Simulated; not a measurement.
Starting structure for a constructed model of the (100) surface of fcc Pt, a layer of Au in place of the second plane (bottom of the slab: a bare face, its two planes held).

```
CELL_PARAMETERS angstrom
      2.80721     0.00000     0.00000
      0.00000     2.80721     0.00000
      0.00000     0.00000    26.00000
ATOMIC_POSITIONS crystal
  Pt 0.50000 0.50000 0.30913
  Pt 0.00000 0.00000 0.38548
  Pt 0.50000 0.50000 0.46183
  Pt 0.00000 0.00000 0.53817
  Au 0.50000 0.50000 0.61452
  Pt 0.00000 0.00000 0.69087
```

Method: PBE (plane waves to 420 eV, PAW).

Model: 6-atom slab, 9.9 Å thick at the start (thin: gaps and levels are the slab's own), 13x13x1 mesh, Fermi-Dirac 0.1 eV, dipole correction, 2 atoms held, the rest relaxed; held to the start's symmetry, so lower structures may exist; no spin, no spin-orbit, no U. Held atoms (counted from 1): 1, 2.

Which atoms move most when this structure relaxes, how far, and what energy is gained?

the energy falls by 0.075 eV. It is one candidate, not shown to be the stable structure of the face. Moves over a fifth of the largest (Å, atoms counted from 1):

| atom | Δx | Δy | Δz |
|---|---|---|---|
| Pt6 | 0.00 | 0.00 | 0.21 |
| Au5 | 0.00 | 0.00 | 0.11 |

Path of the relaxation:

```json
[
 {"step": "1", "E − E_final (eV)": "0.075", "largest force component (eV/Å)": "0.821"},
 {"step": "2", "E − E_final (eV)": "0.025", "largest force component (eV/Å)": "0.578"},
 {"step": "3", "E − E_final (eV)": "0.000", "largest force component (eV/Å)": "0.026"},
 {"step": "4", "E − E_final (eV)": "0.000", "largest force component (eV/Å)": "0.026"},
 {"step": "5", "E − E_final (eV)": "0.000", "largest force component (eV/Å)": "0.002"}
]
```
